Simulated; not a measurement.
Hypothetical rock salt WGe under a change: 4 layers

The parent structure is WGe in the rock salt structure (space group Fm-3m, No. 225; a = 5.156 Å; a hypothetical phase, not in the database extracts checked). Axes: in the parent, x, y, z lie along the cube axes; the in-plane vectors of the slab's cell below lie along the face diagonals of the cube.

Now apply this change: a free-standing slab of 4 layers (8 atoms, 2 a layer) is cut normal to the z axis, with 15 Å of vacuum and the in-plane cell held at bulk.

Method: PBE (PAW; 420 eV plane waves; spin-orbit coupling left out). Γ-centred 13×13×1 mesh, Fermi–Dirac width 0.05 eV, for the changed cell.

The layer's space group (with vacuum) amounts to P4/nmm (No. 129) and the shortest interatomic distance goes up by 0.005 Å, from 2.578 Å to 2.583 Å. The band gap stays zero and the change of the spacing d12 from its bulk value of 2.578 Å is +2.8 %. The change of the spacing d23 from its bulk value of 2.578 Å comes out as +3.0 %. Both spacings are between the mean heights of the layers and hide a strong buckling: atoms move by up to 0.78 Å, Ge and W of one layer part in height, and the flat rock salt layers are lost. The relaxed slab lies lower in energy per atom than the rock salt bulk, so this is a collapse of an unstable parent structure and no ordinary surface relaxation.

Final structure:

```
CELL_PARAMETERS angstrom
      3.64573     0.00000     0.00000
      0.00000     3.64573     0.00000
      0.00000     0.00000    22.73376
ATOMIC_POSITIONS crystal
  Ge 0.25000 0.75000 0.29545
  W  0.75000 0.25000 0.35473
  Ge 0.75000 0.25000 0.46834
  W  0.25000 0.75000 0.41491
  Ge 0.25000 0.75000 0.53166
  W  0.75000 0.25000 0.58509
  Ge 0.75000 0.25000 0.70455
  W  0.25000 0.75000 0.64527
```

No phonon test of stability was made. All final runs are without spin polarisation.
